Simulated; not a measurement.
What 5 layers does to Cr

The parent structure is Cr in the bcc (W type) structure (space group Im-3m, No. 229; a = 2.829 Å; non-magnetic). Axes: x, y, z lie along the cube axes.

One thing is altered: a free-standing slab of 5 layers (5 atoms, 1 a layer) is cut normal to [110], with 15 Å of vacuum and the in-plane cell held at bulk.

Calculations: unnamed code, r2SCAN, PAW, cutoff 500 eV, no spin-orbit coupling. k-mesh 20×20×1 (Γ-centred); smearing 0.05 eV (Fermi–Dirac), for the changed cell.

```csv
quantity,base,changed,shift
shortest interatomic distance,2.450 Å,2.377 Å,-0.073 Å
band gap,zero,zero,–
excess energy per area of both faces (slab less bulk energy over the cell's area: twice a surface energy) (uncertain by up to 0.1 J/m²),–,7.2 J/m²,–
thickness between the outermost nuclei,–,7.85 Å,–
change of the spacing d12 from its bulk value of 2.001 Å,–,-4.5 %,–
change of the spacing d23 from its bulk value of 2.001 Å,–,+0.6 %,–
```

Final structure:

```yaml
crystal:
  lattice:
    - [2.45027, 0.00000, 0.00000]
    - [-0.81676, 2.31014, 0.00000]
    - [0.00000, 0.00000, 23.00255]
  atoms:
    - { symbol: Cr, position: [0.25000, 0.25000, 0.32947] }
    - { symbol: Cr, position: [0.75000, 0.75000, 0.41252] }
    - { symbol: Cr, position: [0.25000, 0.25000, 0.50000] }
    - { symbol: Cr, position: [0.75000, 0.75000, 0.58748] }
    - { symbol: Cr, position: [0.25000, 0.25000, 0.67053] }
```

Cost of the whole job for the changed cell (relaxation, final SCF and bands): about 5 core-minutes (a rough figure).

The excess energy carries the mismatch between the slab's and the bulk's meshes. Whether these cells are dynamically stable was not tested. Starting moments died away, wholly or in part, for the base; another magnetic solution may exist. The final runs are not spin-polarised. Real Cr is antiferromagnetic at low temperature and ambient pressure, an order that this cell doesn't hold.
